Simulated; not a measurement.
Step 4 of a relaxation of a melt-quenched model of amorphous Si24O50Ti. It is a model cell: composition and starting density were chosen by hand, and all elements were melted together.

```yaml
crystal:
  lattice:
    - [10.04573, -0.14307, 0.22800]
    - [-0.14307, 10.42983, -0.19930]
    - [0.22800, -0.19930, 10.76409]
  atoms:
    - { symbol: Si, position: [0.47755, 0.19872, 0.48671] }
    - { symbol: Si, position: [0.33872, 0.25169, 0.73002] }
    - { symbol: Si, position: [0.04011, 0.88464, 0.75345] }
    - { symbol: Si, position: [0.12323, 0.41813, 0.14376] }
    - { symbol: Si, position: [0.23899, 0.03732, 0.36705] }
    - { symbol: Si, position: [0.04080, 0.64025, 0.58844] }
    - { symbol: Si, position: [0.07346, 0.37239, 0.71694] }
    - { symbol: Si, position: [0.93329, 0.89096, 0.03777] }
    - { symbol: Si, position: [0.06368, 0.14234, 0.16816] }
    - { symbol: Si, position: [0.24916, 0.73073, 0.37798] }
    - { symbol: Si, position: [0.53213, 0.39922, 0.88488] }
    - { symbol: Si, position: [0.33369, 0.95803, 0.76796] }
    - { symbol: Si, position: [0.60151, 0.34034, 0.26433] }
    - { symbol: Si, position: [0.56303, 0.66372, 0.84311] }
    - { symbol: Si, position: [0.79135, 0.34656, 0.77559] }
    - { symbol: Si, position: [0.64970, 0.78110, 0.08758] }
    - { symbol: Si, position: [0.42421, 0.40683, 0.15128] }
    - { symbol: Si, position: [0.79487, 0.48998, 0.52016] }
    - { symbol: Si, position: [0.89174, 0.33051, 0.29930] }
    - { symbol: Si, position: [0.13116, 0.69353, 0.11855] }
    - { symbol: Si, position: [0.72866, 0.09591, 0.61497] }
    - { symbol: Si, position: [0.59812, 0.84556, 0.63555] }
    - { symbol: Si, position: [0.38543, 0.83501, 0.99021] }
    - { symbol: Si, position: [0.01068, 0.11174, 0.57335] }
    - { symbol: O, position: [0.01005, 0.02204, 0.69461] }
    - { symbol: O, position: [0.16483, 0.67262, 0.26226] }
    - { symbol: O, position: [0.99165, 0.03053, 0.08582] }
    - { symbol: O, position: [0.44716, 0.44837, 0.00949] }
    - { symbol: O, position: [0.45876, 0.27251, 0.82570] }
    - { symbol: O, position: [0.60541, 0.79859, 0.48871] }
    - { symbol: O, position: [0.65745, 0.72112, 0.22460] }
    - { symbol: O, position: [0.20058, 0.86794, 0.75508] }
    - { symbol: O, position: [0.19392, 0.08626, 0.23244] }
    - { symbol: O, position: [0.52711, 0.51854, 0.79366] }
    - { symbol: O, position: [0.42060, 0.72683, 0.88174] }
    - { symbol: O, position: [0.10316, 0.26993, 0.08476] }
    - { symbol: O, position: [0.49685, 0.26750, 0.16727] }
    - { symbol: O, position: [0.04781, 0.26222, 0.60774] }
    - { symbol: O, position: [0.58687, 0.11506, 0.55185] }
    - { symbol: O, position: [0.39742, 0.67180, 0.37471] }
    - { symbol: O, position: [0.75668, 0.33539, 0.21967] }
    - { symbol: O, position: [0.99420, 0.77129, 0.10940] }
    - { symbol: O, position: [0.71196, 0.95380, 0.67020] }
    - { symbol: O, position: [0.98588, 0.76005, 0.67469] }
    - { symbol: O, position: [0.69102, 0.37344, 0.89774] }
    - { symbol: O, position: [0.84862, 0.36169, 0.44313] }
    - { symbol: O, position: [0.76989, 0.44675, 0.66422] }
    - { symbol: O, position: [0.12020, 0.54505, 0.05692] }
    - { symbol: O, position: [0.08302, 0.51786, 0.66760] }
    - { symbol: O, position: [0.65272, 0.67529, 0.96825] }
    - { symbol: O, position: [0.86023, 0.09894, 0.51991] }
    - { symbol: O, position: [0.26330, 0.88487, 0.36356] }
    - { symbol: O, position: [0.12003, 0.06437, 0.46954] }
    - { symbol: O, position: [0.29737, 0.10050, 0.72672] }
    - { symbol: O, position: [0.77259, 0.88450, 0.06458] }
    - { symbol: O, position: [0.00329, 0.43616, 0.25011] }
    - { symbol: O, position: [0.75459, 0.20113, 0.72677] }
    - { symbol: O, position: [0.21456, 0.34102, 0.77725] }
    - { symbol: O, position: [0.53215, 0.48291, 0.24519] }
    - { symbol: O, position: [0.91395, 0.59818, 0.50606] }
    - { symbol: O, position: [0.63500, 0.72934, 0.72355] }
    - { symbol: O, position: [0.57066, 0.29291, 0.40218] }
    - { symbol: O, position: [0.97071, 0.87777, 0.89095] }
    - { symbol: O, position: [0.50636, 0.85408, 0.08566] }
    - { symbol: O, position: [0.66518, 0.54288, 0.45548] }
    - { symbol: O, position: [0.27193, 0.41814, 0.20218] }
    - { symbol: O, position: [0.24827, 0.78521, 0.05827] }
    - { symbol: O, position: [0.16923, 0.68671, 0.50387] }
    - { symbol: O, position: [0.44967, 0.89860, 0.67509] }
    - { symbol: O, position: [0.39172, 0.28590, 0.58894] }
    - { symbol: O, position: [0.37777, 0.11061, 0.40337] }
    - { symbol: O, position: [0.95680, 0.18993, 0.27902] }
    - { symbol: O, position: [0.94587, 0.36154, 0.81779] }
    - { symbol: O, position: [0.36867, 0.96737, 0.91601] }
    - { symbol: Ti, position: [0.57847, 0.66592, 0.37118] }
```

Computed with PBE, scalar-relativistic without spin-orbit coupling (plane waves to 420 eV, PAW). Sampling: the zone centre alone; Fermi-Dirac width 0.02 eV; no spin polarisation.

### Question
What forces act on the atoms?

### Answer

```
atom     Fx     Fy     Fz
----  -----  -----  -----
Si1    0.06  -0.07   0.03
Si2    0.00  -0.05   0.00
Si3    0.09  -0.02  -0.06
Si4   -0.09   0.05  -0.03
Si5   -0.02  -0.02  -0.03
Si6   -0.08  -0.07   0.01
Si7   -0.14   0.05   0.06
Si8   -0.03   0.05   0.09
Si9   -0.04  -0.06   0.11
Si10   0.11  -0.08  -0.05
Si11   0.08  -0.02  -0.10
Si12   0.02  -0.06   0.02
Si13   0.25  -0.41   0.04
Si14  -0.01   0.07  -0.11
Si15   0.07   0.03  -0.06
Si16  -0.02   0.08  -0.03
Si17  -0.29  -0.22  -0.27
Si18   0.02  -0.01   0.04
Si19   0.13   0.01   0.11
Si20   0.09   0.00   0.08
Si21   0.01  -0.01   0.00
Si22  -0.05  -0.16  -0.26
Si23  -0.06   0.07  -0.07
Si24  -0.04   0.01   0.01
O25    0.00  -0.01   0.00
O26   -0.13   0.05  -0.04
O27    0.12  -0.05  -0.07
O28    0.01   0.02   0.11
O29   -0.01   0.02   0.03
O30   -0.03  -0.13   0.03
O31    0.04  -0.05  -0.07
O32   -0.03   0.02   0.02
O33   -0.01   0.02  -0.01
O34   -0.02  -0.06   0.03
O35    0.01  -0.02   0.04
O36    0.04   0.03  -0.03
O37    0.03   0.18   0.05
O38    0.04   0.00  -0.01
O39   -0.01   0.03  -0.06
O40   -0.07  -0.06  -0.04
O41   -0.20   0.04  -0.04
O42   -0.03  -0.10  -0.06
O43    0.02   0.04   0.00
O44    0.01  -0.01   0.04
O45   -0.07   0.01   0.04
O46    0.04  -0.05  -0.04
O47   -0.03  -0.01   0.00
O48    0.00  -0.03   0.00
O49    0.09  -0.04  -0.09
O50    0.04  -0.01   0.01
O51    0.02   0.00   0.03
O52    0.04   0.05   0.00
O53    0.00  -0.05   0.00
O54   -0.01   0.06   0.00
O55    0.00   0.01   0.04
O56    0.02  -0.01  -0.02
O57   -0.01  -0.01   0.02
O58    0.02   0.00   0.01
O59    0.00   0.09   0.07
O60    0.03   0.02   0.01
O61   -0.02  -0.02   0.10
O62   -0.06   0.03  -0.02
O63   -0.09   0.05  -0.04
O64    0.04  -0.01   0.01
O65    0.01  -0.03  -0.02
O66    0.14   0.04   0.01
O67   -0.02   0.01  -0.04
O68   -0.03   0.11   0.06
O69    0.01   0.05   0.01
O70    0.00   0.03   0.02
O71    0.00   0.00   0.00
O72   -0.02   0.00  -0.04
O73    0.02  -0.01  -0.03
O74    0.00  -0.02   0.01
Ti75   0.05   0.61   0.43
```
(forces in eV/Å)
